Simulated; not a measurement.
# NaNbO3 (Pm-3m, No. 221, 5 atoms in the cell; start mp-3136; high-temperature phase)

Method: HSE06 (plane waves, PAW).

Numerical settings: plane-wave cutoff 460 eV, 6×6×6 k mesh, Fermi–Dirac smearing 0.01 eV, no spin polarisation, scalar-relativistic PAW data made under PBE.

Cell (relaxed at this level):

```cif
data_NaNbO3
_chemical_formula_sum 'Na1 Nb1 O3'
_space_group_name_H-M_alt 'Pm-3m'
_space_group_IT_number 221
_space_group_name_Hall '-P 4 2 3'
_cell_length_a 3.93277
_cell_length_b 3.93277
_cell_length_c 3.93277
_cell_angle_alpha 90.000
_cell_angle_beta 90.000
_cell_angle_gamma 90.000
loop_
_atom_site_label
_atom_site_type_symbol
_atom_site_symmetry_multiplicity
_atom_site_Wyckoff_symbol
_atom_site_fract_x
_atom_site_fract_y
_atom_site_fract_z
_atom_site_occupancy
Na1 Na 1 a 0.00000 0.00000 0.00000 1
Nb1 Nb 1 b 0.50000 0.50000 0.50000 1
O1 O 3 c 0.00000 0.50000 0.50000 1
```

```yaml
band_gap: 3.01 eV (on the SCF k mesh)
smallest_direct_gap_on_the_k_points_sampled: 3.85 eV
```

Note: the relaxation could not lower the start's symmetry, so the cell can be a saddle point above a distorted one.

Spin–orbit coupling is not included.

Static lattice: no zero-point or thermal effects.

A start named mp-… is a Materials Project structure, which need not be a measured phase.
